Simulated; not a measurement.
**The (110) surface of zinc-blende AlSb in its 1x1 cell (cut with top plane Al + Sb, bottom plane Al + Sb), outermost plane spacing 2.20 Å in the ideal cut**

These are r2SCAN, at the PBE geometry (plane waves to 500 eV, PAW) values and carry that method's errors.

Slab: 12 atoms, Al6Sb6, 11.0 Å thick at the start; k 6x4x1, smearing 0.025 eV, dipole-corrected; single point; on the structure that PBE left under its start's symmetry; no spin, no spin-orbit, no U.

```
Item                                                                                                  Result
-------------------------------------------------------------------  ---------------------------------------
surface energy (mean of both faces)                                                                0.65 J/m²
ionisation potential (bulk valence edge below the top vacuum level)                                  4.97 eV
electron affinity (the ionisation potential less the bulk band gap)                                  3.41 eV
gap of the slab on its k-mesh                                                                        0.98 eV
highest filled level below the top vacuum level                                                      5.09 eV
cost                                                                 about 2.9 core-minutes (a rough figure)
```
